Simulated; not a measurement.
Base system: Se (space group P3_121, No. 152; a = 4.5057 Å, c = 4.9913 Å; made of chains).

The values are results of an electronic-structure code, r2SCAN, PAW, cutoff 500 eV, no spin-orbit coupling, not measurements.

One change was made to it. Results:

The band gap becomes zero (base: 1.33 eV); the shortest interatomic distance grows by 0.3540 Å, from 2.375 Å to 2.728 Å; the density goes up by 5.71 g/cm³ (4.48 g/cm³ → 10.19 g/cm³).

Problem. Which of these changes matches the shifts?
A) Se → Ru
B) Se → Mo
C) Se → Rh

Solution. B, Se → Mo. For comparison, the shortest interatomic distance in the other runs: Se → Ru gives 2.491 Å; Se → Rh gives 2.512 Å.

Whether these cells are dynamically stable was not tested. As relaxed here, Ru and Rh are hypothetical phases, not in the database extracts checked. All final runs are without spin polarisation. On relaxing, all three metals left the chain structure of Se: Mo became body-centred cubic (Im-3m), Ru and Rh simple cubic (Pm-3m), so the shifts include this change of structure. No dispersion term is included, though the crystal is made of layers, chains or molecules, so its spacings can come out too wide. Rh has a high density of states at the Fermi level and may be magnetic at this level.
